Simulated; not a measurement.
Start from NbC in the rock salt structure (space group Fm-3m, No. 225; a = 4.4819 Å). Axes: x, y, z lie along the cube axes.

All numbers come from an electronic-structure code, r2SCAN, PAW, cutoff 500 eV, scalar-relativistic without spin-orbit coupling.

Free-standing slabs (2 atom(s) a layer) normal to the z axis with 15 Å of vacuum; in-plane cell held at bulk.

One change was made to it. Results:

The band gap remains zero; the excess energy per area of both faces (slab less bulk energy over the cell's area: twice a surface energy) is 3.0 J/m² (uncertain by up to 0.2 J/m²); the shortest interatomic distance decreases by 0.172 Å (2.241 Å → 2.069 Å).

Task: Name the change that was made.
A) 6 layers
B) 2 layers
C) 3 layers

Result: A, 6 layers. For comparison, the shortest interatomic distance in the other runs: 3 layers gives 2.087 Å; 2 layers gives 2.128 Å.

The excess energy carries the mismatch between the slab's and the bulk's meshes. Stability against distortions was not tested. The final runs are not spin-polarised. An odd electron count without spin: NbC.
